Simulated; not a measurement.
Results of HSE06 (PAW) for cubic perovskite PbTiO3 (cubic high-temperature phase).

Run with plane-wave cutoff 460 eV, 6×6×6 k mesh, Fermi–Dirac smearing 0.01 eV, no spin polarisation, scalar-relativistic PAW data made under PBE.

Computed points:

```csv
V (Å³/atom),E − E_lowest (meV/atom)
11.445,21.98
11.746,5.64
12.047,0.00
12.232,1.25
12.650,15.67
```

Question: Fit the third-order Birch–Murnaghan equation and give B0 and B′.

Answer: V0 = 12.071 Å³/atom, B0 = 197 GPa, B′ = 4.3 (fit to the energies at full precision).

Measured, for comparison: equilibrium volume per atom 12.14 Å³/atom (0 K, cubic phase extrapolated to 0 K; as tabulated in Bilc et al. (2008), arXiv:0805.0753). Computed (rounded) less measured: equilibrium volume per atom -0.6 %.

Note: the relaxation could not lower the start's symmetry, so the cell can be a saddle point above a distorted one.

Spin–orbit coupling is not included; it can shift volumes and moduli of such heavy elements.

Computed values are for the static lattice.

It cost very roughly 9 core-minutes of CPU time.

The program is a quantum-chemistry and plane-wave code.
